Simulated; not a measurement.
**GaP with two functionals, x(As) = 0.333, 6 atoms, I-4m2**

Base system: GaP in the zinc blende structure (space group F-43m, No. 216; a = 5.506 Å).

(Cell as relaxed with PBE.)

Levels (PAW): PBE (420 eV, no SOC); PBEsol (420 eV, without spin-orbit coupling).

Each level relaxes its own structure.

| base | PBE | PBEsol |
|---|---|---|
| volume per atom | 20.87 Å³ | 20.11 Å³ |
| lattice parameter a | 5.506 Å | 5.438 Å |
| band gap | 1.58 eV | 1.45 eV |

Now apply this change: As replaces 33.3 % of the P, ordered in a cell of 6 atoms (starting symmetry I-4m2) and fully relaxed.

```json
[
 {"quantity": "shortest interatomic distance", "PBE": "2.398 Å", "PBEsol": "[?]"},
 {"quantity": "valence-band top at Γ (three highest levels, from the VBM)", "PBE": "0.00, 0.00, -0.05 eV", "PBEsol": "[?]"},
 {"quantity": "band gap", "PBE": "1.04 eV", "PBEsol": "[?]"}
]
```

**Question.** What does PBEsol give?

**Answer.** 
- shortest interatomic distance, PBEsol: 2.366 Å
- valence-band top at Γ (three highest levels, from the VBM), PBEsol: 0.00, 0.00, -0.04 eV
- band gap, PBEsol: 1.27 eV

PBE's shortest interatomic distance lies 0.0314 Å above PBEsol's (1.3 %); PBE's band gap lies 0.223 eV below PBEsol's. Neither level is exact; PBEsol is the comparison here, not a measurement.

These are small ordered cells, not random alloys; other orderings at the same x differ. Stability against distortions was not tested. Both functionals underestimate the band gaps of GaP and GaAs.
